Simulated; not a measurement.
Consider MgSe in the rock salt structure (space group Fm-3m, No. 225; a = 5.4498 Å).

It is then changed as follows: a hydrostatic pressure of 60 GPa.

Levels (PAW): PBEsol (420 eV, without spin-orbit coupling); r2SCAN (500 eV, scalar-relativistic without spin-orbit coupling); HSE06 (420 eV, no SOC).

At the geometry relaxed with PBEsol, these levels gave the following band gaps, in shuffled order: (a) 2.15 eV, (b) 2.76 eV, (c) 3.03 eV.

### Question
Match each gap to its level.

### Answer
(a) PBEsol; (b) r2SCAN; (c) HSE06.

Single points use the geometry relaxed with PBEsol. HSE06 was sampled on its mesh, a few special points and the semilocal edge points, so its gap is an upper bound. Load acts through the strain it causes; cell and atoms are relaxed under it. No phonon test of stability was made. No other phases were tried under pressure.
